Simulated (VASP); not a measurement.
HgS: stress against strain

HgS (zinc blende, F-43m, 26.994 Å³/atom and stress up to 0.10 GPa in the relaxed cell, cube axes along x, y and z) under a strain ε along a cube axis (axis z), the other axes held. PBE in VASP (plane waves, PAW), 480 eV, 10×10×10 Γ-centred mesh, Methfessel-Paxton smearing 0.10 eV; ions are relaxed, or left where forces stay under 0.02 eV/Å, within the symmetry of each cell. Against the start cell, which lies near the measured one, the relaxed cell differs by 7.9 % in volume; the values below rest on it. Stress is positive for a compressed cell.

Here s stands for strain and y for stress zz.

| strain (%) | stress zz (GPa) |
|---|---|
| -1.50 | 0.98 |
| -1.00 | 0.66 |
| -0.50 | 0.42 |
| 0.00 | 0.10 |
| 0.50 | -0.26 |
| 1.00 | -0.56 |
| 1.50 | -0.86 |
| 3.00 | ? |

Problem. Using a straight line, estimate the missing y at s = 3.00 from the other rows, showing the fit.

Solution. Means: s 0, y 0.069. About the means, the sum of products is -4.3200 and the sum of squares of s is 7.0000; the slope is their ratio. Least squares gives y = 0.069 - 0.6171·s. Residuals (row less fit): -0.015, -0.026, 0.042, 0.031, -0.020, -0.012, -0.003; standard error 0.029 (degrees of freedom: 5). The slope gives the elastic constant C11 = 62 ± 1 GPa (± standard error of the fit, which holds the terms cut off). At the withheld row, y = 0.069 - 0.6171 × 3.0 = -1.782 GPa. The calculation gives -1.74 GPa, 0.042 GPa above the prediction (1.5 % of the range of y in the table). The row lies outside the fitted rows, so this is an extrapolation. From the scatter of the fitted rows alone, a prediction at this place has a standard error of 0.045 GPa, so the miss is 0.9 times that.

A polynomial of degree 2 through the 12 other runs of the series gives -1.75 there, so most of the miss is curvature that the fit leaves out. This level leaves no gap over 0.05 eV at strain -1.50, -1.00, -0.50, 0.00, 0.50, 1.00, 1.50, 3.00 %. Spin-orbit coupling is left out, which can shift these values for the heavy elements here. HgS is here metacinnabar; cinnabar is the stable form. Rows are the converged runs of the series near zero and its far end, less any whose ions stayed unrelaxed beside relaxed ones; series whose fitted rows scatter by over a few per cent of the range, as at a crossing or softening among them, aren't shown in this form. Most that stay on the fit to the last digits aren't either.
